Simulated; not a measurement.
Start of a relaxation of (ZnSe)2/(CdSe)6 wurtzite (11-20) superlattice on ZnSe (ZnSe held in this type, which need not be the stable form):

```xyz
32
Lattice="7.0103 0.0000 0.0000 0.0000 6.6466 0.0000 0.0000 0.0000 17.9078" Properties=species:S:1:pos:R:3 pbc="T T T"
Zn     0.0000     0.0000     0.0000
Se     0.0000     2.4991     0.0000
Zn     4.6735     3.3233     0.0000
Se     4.6735     5.8225     0.0000
Zn     3.5051     0.0000     2.0239
Se     3.5051     2.4991     2.0239
Zn     1.1684     3.3233     2.0239
Se     1.1684     5.8225     2.0239
Cd     0.0000     0.0000     4.1908
Se     0.0000     2.4991     4.1908
Cd     4.6735     3.3233     4.1908
Se     4.6735     5.8225     4.1908
Cd     3.5051     0.0000     6.5008
Se     3.5051     2.4991     6.5008
Cd     1.1684     3.3233     6.5008
Se     1.1684     5.8225     6.5008
Cd     0.0000     0.0000     8.8108
Se     0.0000     2.4991     8.8108
Cd     4.6735     3.3233     8.8108
Se     4.6735     5.8225     8.8108
Cd     3.5051     0.0000    11.1208
Se     3.5051     2.4991    11.1208
Cd     1.1684     3.3233    11.1208
Se     1.1684     5.8225    11.1208
Cd     0.0000     0.0000    13.4308
Se     0.0000     2.4991    13.4308
Cd     4.6735     3.3233    13.4308
Se     4.6735     5.8225    13.4308
Cd     3.5051     0.0000    15.7408
Se     3.5051     2.4991    15.7408
Cd     1.1684     3.3233    15.7408
Se     1.1684     5.8225    15.7408
```

These are PBE (plane waves to 420 eV, PAW) values and carry that method's errors. No spin–orbit coupling. Its k-point mesh 4×4×2, Fermi–Dirac width 0.01 eV.

Held fixed: cell quantities a, b, angles; free forces relaxed under 0.02 eV/Å.

Question: What does it relax into, and how much energy is released?

Answer: The energy falls by 2.086 eV, and the end has space group Pca2_1, which the start had and the run cannot lower.

```xyz
32
Lattice="7.0103 0.0000 0.0000 0.0000 6.6466 0.0000 0.0000 0.0000 18.3530" Properties=species:S:1:pos:R:3 pbc="T T T"
Zn    -0.0694    -0.0467     0.0083
Se     0.0251     2.4110     0.0906
Zn     4.7429     3.2766     0.0083
Se     4.6484     5.7343     0.0906
Zn     3.4358    -0.0467     2.0659
Se     3.5303     2.4110     1.9836
Zn     1.2378     3.2766     2.0659
Se     1.1433     5.7343     1.9836
Cd    -0.0447    -0.0547     4.2085
Se     0.2567     2.5751     4.2259
Cd     4.7183     3.2686     4.2085
Se     4.4168     5.8984     4.2259
Cd     3.3972    -0.0235     6.6109
Se     3.8062     2.5790     6.6333
Cd     1.2763     3.2998     6.6109
Se     0.8674     5.9023     6.6333
Cd    -0.1178    -0.0217     9.0236
Se     0.3105     2.5782     9.0114
Cd     4.7913     3.3016     9.0236
Se     4.3630     5.9015     9.0114
Cd     3.3873    -0.0217    11.4035
Se     3.8156     2.5782    11.4157
Cd     1.2862     3.3016    11.4035
Se     0.8579     5.9015    11.4157
Cd    -0.1079    -0.0235    13.8163
Se     0.3010     2.5790    13.7939
Cd     4.7815     3.2998    13.8163
Se     4.3725     5.9023    13.7939
Cd     3.4604    -0.0547    16.2186
Se     3.7619     2.5751    16.2012
Cd     1.2131     3.2686    16.2186
Se     0.9117     5.8984    16.2012
```
